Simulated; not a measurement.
Starting geometry of a relaxation of a model of amorphous Si28O62 on 4H silicon carbide (0001), as a machine-learned potential (CHGNet) left it. It is a model cell: composition and starting density were chosen by hand.

```xyz
250
Lattice="12.3764 0.0000 0.0000 0.0000 10.7182 0.0000 0.0000 0.0000 23.6671" Properties=species:S:1:pos:R:3 pbc="T T T"
C      0.0177     1.8683     0.1836
C      1.3746     4.4525     0.3398
C     12.3226     7.1896     0.5269
C      1.6146     9.8115     0.2366
C      3.0406     1.8247     0.5006
C      4.4382     4.5561     0.0674
C      3.0169     7.1202     0.2897
C      4.6639     9.8575     0.3611
C      6.1466     1.8519     0.5262
C      7.6471     4.4743     0.5289
C      6.1336     7.1266     0.1723
C      7.5715     9.8927     0.1065
C      9.2831     1.8347     0.1413
C     10.7608     4.4717     0.5684
C      9.1998     7.1987     0.2734
C     10.8065     9.8509     0.1489
C     12.3586    10.7136     2.7133
C      1.4720     2.6884     2.9064
C     12.3439     5.3639     2.9377
C      1.5421     8.0619     2.8611
C      3.0814    10.7096     2.8675
C      4.6105     2.7342     2.7939
C      3.0307     5.3529     2.8199
C      4.6062     8.0291     2.7902
C      6.1681    10.7038     2.9149
C      7.7655     2.6648     2.8382
C      6.1040     5.3696     2.7818
C      7.6673     8.0498     2.7611
C      9.2387    10.7116     2.6984
C     10.7980     2.6297     2.8554
C      9.2417     5.4090     2.8951
C     10.7582     8.0762     2.8380
C      1.5106     0.8678     5.3610
C     12.3397     3.5551     5.4094
C      1.5170     6.2412     5.3907
C     12.3385     8.9257     5.3487
C      4.6272     0.8815     5.3590
C      3.0751     3.5541     5.3659
C      4.6096     6.2305     5.3392
C      3.0747     8.9120     5.3717
C      7.7319     0.8741     5.3625
C      6.1742     3.5605     5.3204
C      7.7089     6.2492     5.3486
C      6.1735     8.9047     5.3730
C     10.7997     0.8623     5.3371
C      9.2658     3.5673     5.3773
C     10.7988     6.2583     5.4012
C      9.2464     8.9243     5.3468
C     12.3411    10.6837     7.9120
C      1.5300     2.6417     7.9046
C     12.3485     5.3176     7.9383
C      1.5146     8.0136     7.8967
C      3.0684    10.6903     7.8859
C      4.6428     2.6306     7.8844
C      3.0690     5.3264     7.8909
C      4.6346     7.9940     7.8773
C      6.1999    10.6796     7.9020
C      7.7218     2.6347     7.8932
C      6.1920     5.3286     7.8645
C      7.7412     7.9963     7.9291
C      9.2702    10.6616     7.9299
C     10.8178     2.6464     7.9293
C      9.2866     5.3315     7.9360
C     10.8085     8.0123     7.9386
C      0.0055     1.7301    10.4914
C      1.5419     4.4443    10.4679
C      0.0013     7.0886    10.4556
C      1.5605     9.7635    10.4474
C      3.1131     1.7408    10.4408
C      4.6545     4.4100    10.3488
C      3.0911     7.1284    10.4213
C      4.6381     9.7828    10.3603
C      6.1920     1.7286    10.5081
C      7.7462     4.3954    10.4130
C      6.1790     7.0813    10.4457
C      7.6942     9.7053    10.5410
C      9.2658     1.6922    10.4389
C     10.8344     4.4100    10.5875
C      9.2968     7.0770    10.5587
C     10.7951     9.7316    10.5561
Si     0.0009     0.0522     0.7860
Si     1.5320     2.6521     1.0280
Si    12.2375     5.4289     1.0329
Si     1.4624     8.0331     0.9666
Si     3.1007     0.0960     0.9831
Si     4.5770     2.7295     0.8348
Si     2.9677     5.3393     0.9504
Si     4.6035     8.0255     0.9104
Si     6.1802     0.1228     1.0575
Si     7.7135     2.6956     0.8892
Si     6.0901     5.2927     0.8657
Si     7.6109     8.1439     0.8776
Si     9.2020     0.0376     0.7674
Si    10.8043     2.7002     0.9460
Si     9.2030     5.2840     0.9822
Si    10.8534     8.1076     0.9333
Si     1.4999     0.8746     3.4538
Si    12.3055     3.5709     3.5064
Si     1.5041     6.2699     3.4940
Si    12.3370     8.9463     3.4327
Si     4.6200     0.9524     3.4545
Si     3.0630     3.5563     3.4630
Si     4.5862     6.2396     3.4423
Si     3.0835     8.9356     3.4766
Si     7.7428     0.8963     3.4531
Si     6.1914     3.5632     3.3947
Si     7.6641     6.2543     3.4320
Si     6.1449     8.9185     3.4741
Si    10.7938     0.8451     3.4076
Si     9.2734     3.5903     3.4613
Si    10.7902     6.2884     3.4951
Si     9.2141     8.9575     3.4253
Si    12.3394    10.7010     5.9994
Si     1.5241     2.6574     5.9969
Si    12.3389     5.3451     6.0322
Si     1.5080     8.0332     5.9957
Si     3.0747    10.7073     5.9845
Si     4.6378     2.6646     5.9790
Si     3.0652     5.3391     5.9931
Si     4.6233     8.0101     5.9845
Si     6.1807    10.7017     5.9976
Si     7.7133     2.6654     5.9833
Si     6.1705     5.3400     5.9630
Si     7.7239     8.0180     6.0182
Si     9.2646    10.6940     6.0144
Si    10.7959     2.6477     6.0134
Si     9.2566     5.3518     6.0215
Si    10.7947     8.0412     6.0232
Si    12.3667     1.7465     8.5189
Si     1.5235     4.4311     8.5284
Si    12.3531     7.1105     8.5516
Si     1.5263     9.7929     8.5076
Si     3.0885     1.7558     8.5008
Si     4.6409     4.4293     8.4598
Si     3.0748     7.1246     8.4968
Si     4.6340     9.7904     8.4794
Si     6.1858     1.7391     8.5516
Si     7.7340     4.4240     8.5085
Si     6.1859     7.1069     8.5258
Si     7.7200     9.7628     8.5877
Si     9.2662     1.7324     8.5138
Si    10.8146     4.4303     8.5975
Si     9.2786     7.1088     8.6151
Si    10.8088     9.7756     8.5858
Si     0.0044    10.6267    10.9910
Si     1.5776     2.6476    10.9894
Si     0.0167     5.3357    11.1358
Si     1.5442     7.9791    11.0574
Si     3.1131    10.6674    10.9978
Si     4.6534     2.6681    11.0122
Si     3.1334     5.3489    10.9100
Si     4.6389     8.0089    11.0015
Si     6.1575    10.6433    11.0676
Si     7.7511     2.6249    11.0303
Si     6.1888     5.2797    10.9744
Si     7.7144     7.8891    11.1822
Si     9.2095    10.6186    11.0664
Si    10.8139     2.5815    10.9751
Si     9.2568     5.2813    11.1084
Si    10.8757     7.9387    11.1969
Si     0.9997     7.8071    16.4734
Si     0.1991     2.8250    22.2462
Si    10.8151     8.0959    19.5954
Si     7.5615     1.4379    20.1059
Si     1.4509     2.2965    14.6801
Si    11.8685     0.0148    17.9430
Si     4.5949     9.7600    13.2539
Si     7.6357     5.9459    13.3559
Si     3.0230     9.9394    15.6929
Si     6.5547    10.0950    22.1891
Si    11.7394     1.3342    14.1413
Si     9.7084     1.9934    21.9899
Si     3.2820     1.6676    17.2499
Si     1.5191     9.7244    21.1051
Si     4.1636     5.8966    15.6103
Si     6.1754     7.3135    21.0103
Si     9.0051     1.5320    13.4136
Si     0.1834     7.0878    13.4375
Si     6.9867     5.1805    16.4334
Si     9.8414     0.4709    15.9646
Si     6.3173     2.2724    17.5254
Si     3.4708     6.0447    21.4412
Si     1.2810     6.9981    19.5077
Si     7.7253    10.2874    17.7354
Si     1.5217     1.4942    19.7290
Si    10.8708     9.8664    21.9695
Si     7.9463     7.2894    18.5492
Si     3.5915     3.9894    13.4107
O     12.0167     6.9696    19.7353
O     10.6804     0.9737    17.2754
O      4.5448     2.8894    12.6837
O      1.4396     7.8982    12.7381
O      7.0422     3.5507    16.7528
O      0.1253     1.1014    18.9871
O     11.1776     7.8425    12.8879
O      8.8381    10.0469    16.5314
O     11.0081     0.0580    14.8528
O     11.0432     2.9180    21.6601
O      9.0245     5.2754    12.7774
O      6.3481     6.6745    22.5292
O      7.8719     6.0935    17.4445
O      3.2852    10.5688    12.6599
O      2.3099     0.1835    20.3068
O     10.6410     2.0271    13.0668
O      2.1616     9.6621    22.6212
O      1.1745     2.4316    20.9941
O      6.3084     5.2710    12.6515
O      6.5633     8.8765    21.1029
O      3.2857     5.3441    12.5732
O      4.1543     4.7364    22.2887
O      0.9257     0.9547    13.7662
O      2.2133     5.8800    20.3403
O      7.2729     8.7345    18.0680
O      6.6921     0.7055    21.2719
O      7.1664     6.7170    19.8713
O      5.4459     5.6940    16.6261
O      8.2518     0.2881    19.1234
O      2.4350     2.1458    15.9312
O      9.0645     7.1832    22.7126
O      4.9143    10.0130    22.6589
O      1.7602     8.4211    20.1761
O      6.7143     0.7182    17.0831
O      9.9898     0.4384    21.5133
O      7.5346     5.5555    14.9346
O      5.9450    10.5439    12.7476
O      2.8527     7.1153    22.5526
O      4.6448     6.8640    20.6356
O     12.3684    10.1543    21.3720
O      4.6034     8.2284    12.6728
O      8.5862     2.4530    20.8764
O      9.5364     7.4516    18.8466
O     11.2834     9.4148    18.7087
O     12.2462     2.6083    15.1066
O      0.4862     7.0000    15.0642
O      8.9659     1.5557    15.0591
O      3.4089     0.0346    17.0931
O      6.6255     2.3751    19.1333
O      1.0499     4.2521    22.6579
O     10.3670     8.6032    21.0677
O      7.6606     7.5309    12.8643
O      4.7209     2.4096    17.2393
O      2.5038     8.4400    16.0941
O      7.9601     2.5517    12.7373
O      2.0995     3.3051    13.6003
O      4.1842     4.4104    14.8560
O      1.4523     6.9072    17.8564
O      2.5189     2.1548    18.6114
O      4.4485     9.7525    14.8824
O      9.0236     0.0483    12.7513
O      0.1119     5.5526    12.8154
```

Calculation: PBE, scalar-relativistic without spin-orbit coupling (plane waves to 420 eV, PAW). Sampling: the zone centre alone; Fermi-Dirac width 0.05 eV; no spin polarisation. One k-point is coarse where levels lie close to the Fermi energy, as here: forces can move by some tenths of an eV/Å on a denser mesh. The cell may change along c alone.

Cut-offs for bonds: C-C 1.78 Å, C-Si 2.19 Å, C-O 1.70 Å, Si-Si 2.60 Å, Si-O 1.96 Å, O-O 1.58 Å. Two cations that share two anions don't count as bonded, nor two that share one unless they lie closer than C-C 1.63 Å, C-Si 2.00 Å, Si-Si 2.38 Å.

What does the relaxation do?

The energy falls by 36 meV/atom in 29 steps, and the largest force component goes from 2.67 to 0.023 eV/Å. The calculation finished and met its thresholds. The volume changes by -1.2 %, to 3102.4 Å³ (the energy change holds a step of up to some meV/atom where a fresh plane-wave basis is taken at the new cell). Stress components of up to 1.4 GPa stay. Mean coordination at one set of cut-offs (metal atoms count anions alone where O, N, F or Cl are present; crystal and film together): C 3.94 to 3.94, Si 3.93 to 3.97, O 1.98 to 2.00. A later run seeded with moments kept them and lay lower, so this end isn't the lowest state found.

How do the atoms move (Å, apart from the cell's own change and a common shift)?


| atom | dx | dy | dz |
|---|---|---|---|
| O211 | 1.20 | -0.68 | 1.18 |
| O233 | 0.34 | -0.75 | -0.67 |
| Si175 | -0.23 | -0.66 | 0.79 |
| O194 | 0.66 | -0.60 | -0.42 |
| Si171 | 0.09 | -0.54 | -0.69 |
| O190 | 0.60 | -0.49 | -0.40 |
| Si166 | 0.37 | -0.59 | -0.20 |
| O244 | 0.32 | -0.49 | 0.13 |
| Si165 | 0.33 | -0.43 | 0.22 |
| O218 | -0.20 | 0.32 | 0.42 |
| O234 | -0.24 | 0.48 | 0.16 |
| O197 | -0.02 | -0.30 | -0.45 |
| O206 | -0.35 | -0.19 | -0.26 |
| Si161 | -0.01 | 0.40 | 0.13 |
| O247 | 0.27 | 0.05 | 0.31 |
| Si180 | 0.29 | -0.18 | -0.22 |
| O235 | 0.36 | 0.05 | 0.00 |
| O246 | -0.19 | 0.23 | -0.01 |
| O203 | 0.17 | 0.00 | 0.25 |
| O209 | -0.10 | -0.19 | 0.18 |
| O204 | 0.01 | 0.05 | -0.26 |
| Si188 | 0.11 | -0.15 | 0.18 |
| O219 | -0.12 | -0.11 | -0.20 |
| Si173 | 0.06 | 0.18 | 0.18 |
| Si169 | 0.16 | 0.14 | 0.14 |
| Si146 | -0.04 | 0.05 | -0.25 |
| Si178 | -0.10 | 0.18 | 0.14 |
| O236 | 0.10 | 0.19 | 0.11 |
| Si185 | 0.15 | -0.18 | -0.01 |
| C15 | -0.12 | -0.10 | -0.16 |
| Si145 | -0.04 | 0.10 | 0.19 |
| O216 | 0.04 | -0.04 | 0.21 |
| O191 | 0.20 | 0.01 | 0.05 |
| O245 | 0.11 | -0.07 | 0.15 |
| O242 | 0.01 | 0.20 | 0.01 |
| O250 | -0.05 | 0.15 | 0.12 |
| C3 | -0.05 | -0.04 | -0.19 |
| O205 | -0.04 | -0.17 | 0.09 |
| O213 | 0.16 | 0.01 | -0.11 |
| O196 | 0.15 | 0.03 | -0.11 |
| O232 | 0.05 | -0.18 | 0.03 |
| Si151 | -0.03 | 0.00 | 0.19 |
| O189 | 0.02 | -0.12 | 0.14 |
| O238 | 0.02 | -0.14 | -0.13 |
| O224 | -0.05 | 0.17 | 0.05 |
| C10 | -0.01 | -0.01 | -0.18 |
| Si184 | 0.13 | 0.02 | -0.12 |
| Si86 | -0.04 | -0.04 | -0.16 |
| O192 | -0.08 | 0.12 | 0.09 |
| O248 | 0.11 | 0.10 | 0.08 |
| O249 | -0.11 | 0.12 | 0.00 |
| O222 | 0.10 | 0.01 | -0.13 |
| Si163 | 0.04 | -0.13 | 0.09 |
| O217 | 0.10 | 0.04 | -0.12 |
| O241 | 0.07 | 0.11 | -0.09 |
| O208 | 0.01 | 0.03 | -0.15 |
| O212 | 0.06 | 0.01 | -0.14 |
| Si147 | -0.05 | 0.09 | 0.12 |
| C4 | -0.07 | -0.02 | 0.13 |
| C68 | -0.05 | 0.07 | 0.11 |
| O193 | 0.10 | -0.01 | -0.10 |
| Si168 | -0.04 | 0.12 | 0.06 |
| C5 | -0.05 | -0.03 | -0.13 |
| O231 | 0.04 | -0.10 | 0.09 |
| O195 | -0.10 | 0.10 | 0.01 |
| O207 | -0.04 | 0.12 | 0.04 |
| Si177 | 0.06 | 0.11 | 0.03 |
| Si181 | 0.08 | 0.00 | -0.10 |
| C71 | -0.04 | 0.01 | 0.12 |
| O199 | -0.04 | 0.11 | 0.04 |
| O201 | 0.12 | -0.04 | 0.00 |
| Si95 | -0.03 | 0.01 | -0.12 |
| Si90 | -0.06 | 0.02 | -0.11 |
| O243 | 0.02 | 0.11 | 0.06 |
| C9 | -0.03 | -0.03 | -0.11 |
| Si162 | -0.05 | -0.07 | -0.09 |
| Si83 | 0.01 | -0.01 | -0.12 |
| Si174 | 0.06 | -0.02 | 0.10 |
| O240 | -0.02 | 0.12 | -0.01 |
| C66 | -0.05 | 0.06 | 0.09 |
| Si148 | -0.04 | 0.05 | 0.09 |
| C80 | -0.02 | 0.09 | 0.06 |
| O200 | 0.00 | 0.10 | -0.04 |
| O198 | -0.08 | 0.07 | 0.02 |
| Si158 | -0.06 | 0.04 | 0.08 |
| O214 | 0.07 | -0.01 | -0.08 |
| Si167 | 0.06 | 0.05 | 0.07 |
| Si164 | 0.05 | 0.00 | -0.09 |
| C70 | -0.04 | 0.06 | 0.07 |
| C78 | -0.03 | 0.04 | 0.08 |
| O227 | 0.00 | 0.00 | -0.10 |
| Si159 | -0.05 | 0.07 | 0.04 |
| Si155 | -0.04 | 0.07 | 0.05 |
| O226 | -0.03 | -0.07 | -0.05 |
| O237 | 0.03 | -0.01 | -0.09 |
| Si160 | -0.05 | 0.08 | 0.02 |
| Si170 | -0.03 | -0.01 | -0.09 |
| Si157 | -0.04 | 0.08 | 0.02 |
| O229 | 0.03 | 0.03 | 0.08 |
| C14 | -0.02 | 0.02 | -0.08 |
| Si87 | -0.03 | -0.02 | -0.08 |
| O239 | 0.04 | -0.02 | 0.07 |
| O230 | 0.01 | 0.03 | -0.08 |
| O223 | 0.03 | 0.03 | -0.08 |
| Si154 | -0.03 | 0.06 | 0.06 |
| Si132 | -0.03 | 0.03 | 0.07 |
| Si135 | -0.03 | 0.02 | 0.08 |
| Si89 | -0.08 | -0.01 | -0.03 |
| Si88 | -0.06 | 0.04 | -0.05 |
| Si152 | -0.02 | 0.04 | 0.07 |
| O202 | 0.06 | 0.04 | 0.04 |
| C50 | -0.03 | 0.04 | 0.06 |
| Si85 | -0.06 | -0.02 | -0.06 |
| C69 | -0.02 | 0.04 | 0.07 |
| Si150 | 0.01 | 0.04 | 0.07 |
| Si130 | -0.03 | 0.07 | 0.02 |
| C26 | -0.07 | 0.02 | -0.04 |
| Si94 | -0.03 | 0.02 | -0.07 |
| C77 | -0.03 | 0.07 | -0.01 |
| C67 | -0.04 | 0.06 | 0.04 |
| Si156 | -0.03 | 0.07 | 0.00 |
| O215 | -0.04 | -0.01 | -0.07 |
| Si134 | -0.03 | 0.04 | 0.06 |
| Si91 | 0.02 | 0.02 | -0.07 |
| C31 | -0.04 | -0.02 | -0.06 |
| C65 | -0.04 | 0.06 | 0.02 |
| O220 | 0.01 | -0.03 | -0.07 |
| C74 | -0.04 | 0.05 | 0.04 |
| O228 | 0.05 | 0.05 | 0.02 |
| Si84 | -0.06 | -0.03 | -0.03 |
| C20 | -0.06 | -0.04 | 0.01 |
| Si96 | 0.00 | -0.01 | -0.07 |
| O210 | 0.02 | 0.01 | -0.07 |
| Si111 | -0.04 | -0.02 | -0.05 |
| C79 | -0.03 | 0.07 | -0.01 |
| Si93 | -0.03 | 0.01 | -0.06 |
| Si176 | -0.02 | 0.02 | -0.06 |
| C19 | -0.04 | 0.00 | -0.06 |
| Si110 | -0.06 | -0.01 | -0.04 |
| O221 | -0.03 | 0.05 | -0.03 |
| C52 | -0.02 | 0.03 | 0.06 |
| C55 | -0.03 | 0.04 | 0.05 |
| C54 | -0.03 | 0.04 | 0.04 |
| Si104 | -0.06 | 0.00 | -0.03 |
| C75 | -0.04 | 0.05 | 0.01 |
| C56 | -0.05 | 0.03 | 0.03 |
| C51 | -0.04 | 0.04 | 0.03 |
| Si187 | 0.06 | -0.02 | -0.01 |
| C32 | -0.04 | -0.02 | -0.04 |
| Si149 | -0.01 | 0.02 | 0.06 |
| Si106 | -0.06 | 0.00 | -0.01 |
| C49 | -0.03 | 0.03 | 0.05 |
| C2 | -0.02 | -0.05 | -0.03 |
| Si141 | -0.05 | 0.04 | 0.01 |
| C30 | -0.03 | 0.04 | -0.03 |
| Si172 | -0.03 | 0.01 | -0.05 |
| Si186 | 0.03 | 0.04 | -0.03 |
| Si129 | -0.05 | 0.03 | 0.00 |
| C59 | -0.05 | 0.03 | 0.03 |
| Si124 | -0.05 | 0.01 | -0.03 |
| Si131 | -0.03 | 0.04 | 0.03 |
| Si144 | -0.04 | 0.04 | 0.02 |
| Si179 | 0.03 | 0.01 | 0.05 |
| Si82 | -0.02 | -0.01 | -0.05 |
| C62 | -0.04 | 0.03 | 0.02 |
| O225 | 0.04 | 0.03 | 0.02 |
| C53 | -0.03 | 0.02 | 0.04 |
| Si81 | -0.04 | 0.00 | -0.03 |
| Si138 | -0.04 | 0.03 | 0.02 |
| Si143 | -0.03 | 0.04 | -0.02 |
| Si182 | 0.02 | 0.00 | -0.05 |
| C16 | -0.05 | -0.01 | 0.01 |
| C57 | -0.05 | 0.03 | 0.01 |
| C76 | -0.02 | 0.05 | -0.02 |
| C37 | -0.04 | 0.02 | 0.03 |
| Si105 | -0.05 | 0.02 | -0.02 |
| C33 | -0.04 | 0.02 | 0.04 |
| C63 | -0.04 | 0.03 | 0.02 |
| C44 | -0.05 | 0.01 | 0.01 |
| Si109 | -0.03 | 0.04 | -0.02 |
| Si99 | -0.04 | -0.03 | -0.02 |
| C61 | -0.04 | 0.03 | 0.02 |
| Si139 | -0.04 | 0.03 | 0.01 |
| Si140 | -0.04 | 0.02 | -0.03 |
| C58 | -0.04 | 0.04 | 0.01 |
| C38 | -0.04 | 0.02 | 0.03 |
| Si142 | -0.04 | 0.03 | 0.01 |
| C8 | -0.05 | 0.02 | 0.00 |
| Si101 | -0.05 | -0.02 | -0.01 |
| Si126 | -0.03 | 0.03 | -0.03 |
| Si108 | -0.04 | 0.02 | -0.02 |
| Si103 | -0.03 | -0.01 | -0.03 |
| C22 | -0.04 | -0.02 | -0.02 |
| C60 | -0.04 | 0.02 | -0.01 |
| Si120 | -0.05 | 0.01 | 0.00 |
| C7 | -0.05 | -0.01 | -0.01 |
| Si92 | 0.01 | 0.04 | -0.02 |
| C64 | -0.03 | 0.03 | 0.01 |
| C45 | -0.03 | 0.02 | 0.03 |
| C42 | -0.04 | 0.01 | 0.03 |
| C72 | -0.03 | 0.03 | 0.03 |
| Si107 | -0.02 | 0.00 | -0.04 |
| Si153 | -0.02 | 0.04 | 0.02 |
| Si121 | -0.04 | 0.02 | -0.02 |
| C23 | -0.04 | -0.01 | -0.01 |
| Si127 | -0.03 | 0.02 | -0.03 |
| Si115 | -0.04 | 0.02 | -0.02 |
| C12 | -0.04 | 0.03 | 0.00 |
| C17 | -0.04 | 0.01 | 0.03 |
| C39 | -0.04 | 0.01 | 0.02 |
| C25 | -0.04 | 0.02 | 0.00 |
| C40 | -0.04 | 0.01 | 0.02 |
| Si125 | -0.04 | 0.01 | -0.02 |
| Si114 | -0.04 | 0.02 | -0.01 |
| Si128 | -0.03 | 0.01 | -0.02 |
| Si118 | -0.04 | 0.02 | 0.00 |
| Si137 | -0.03 | 0.03 | 0.00 |
| C35 | -0.03 | 0.01 | 0.03 |
| Si123 | -0.04 | 0.01 | 0.00 |
| Si98 | 0.00 | 0.01 | -0.04 |
| C36 | -0.03 | 0.01 | 0.03 |
| Si183 | -0.02 | 0.02 | 0.03 |
| C11 | 0.02 | -0.01 | 0.04 |
| C24 | -0.04 | 0.00 | 0.01 |
| Si100 | -0.04 | -0.01 | -0.02 |
| C73 | -0.01 | 0.04 | 0.01 |
| C1 | -0.04 | -0.01 | 0.01 |
| Si117 | -0.04 | 0.01 | 0.00 |
| C29 | -0.04 | 0.02 | 0.01 |
| C43 | -0.04 | 0.01 | 0.00 |
| Si136 | -0.03 | 0.02 | 0.02 |
| C13 | -0.03 | 0.02 | -0.01 |
| Si102 | -0.03 | 0.01 | -0.02 |
| Si119 | -0.03 | 0.02 | 0.00 |
| Si122 | -0.03 | 0.01 | -0.02 |
| C28 | -0.03 | 0.02 | 0.02 |
| C41 | -0.03 | 0.01 | 0.01 |
| C21 | -0.04 | 0.01 | 0.00 |
| C48 | -0.03 | 0.01 | 0.01 |
| C47 | -0.03 | 0.01 | -0.01 |
| C46 | -0.03 | 0.01 | 0.00 |
| Si113 | -0.03 | 0.01 | 0.00 |
| C34 | -0.03 | 0.02 | 0.00 |
| Si112 | -0.02 | 0.00 | -0.02 |
| C27 | -0.02 | -0.02 | -0.01 |
| Si133 | -0.01 | 0.02 | 0.02 |
| C6 | 0.02 | -0.01 | -0.01 |
| Si116 | -0.02 | 0.01 | 0.01 |
| Si97 | -0.02 | 0.01 | -0.01 |
| C18 | -0.01 | -0.01 | -0.01 |
